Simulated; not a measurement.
Band offsets of ZnS less Si at a (110) junction, both in the zinc blende type on the lattice of Si, plain interfaces, from a 6/12 superlattice relaxed at PBE. PBE and r2SCAN ran on that geometry; HSE06 ran only on the bulk cells of Si and of ZnS strained to it, at their PBE geometries and on coarser meshes.

Methods: PBE (plane waves to 420 eV, PAW); r2SCAN (plane waves to 500 eV, PAW); HSE06 (plane waves to 420 eV, PAW). Geometries and values that name no level are of the first. No spin–orbit coupling; PBE gaps are too small against experiment. Its k-point mesh 6×5×1, Fermi–Dirac width 0.01 eV. HSE06 ran on meshes of its own (5×4×5); its edges and gaps are taken over the mesh and over extra points off it, mostly where PBE has its edges.

```
level                     valence offset (eV)  conduction offset (eV)  alignment
------------------------  -------------------  ----------------------  ---------
PBE                                     -1.27                   +0.09     type I
r2SCAN                                  -1.42                   +0.31     type I
HSE06 edges, PBE line-up                    …                       …          …
```

Complete the blanks.


- HSE06 edges, PBE line-up, valence offset (eV): -1.66
- HSE06 edges, PBE line-up, conduction offset (eV): +0.35
- HSE06 edges, PBE line-up, alignment: type I

Against the last row, PBE's valence offset differs by +0.39 eV and its conduction offset by -0.26 eV (PBE less that row).
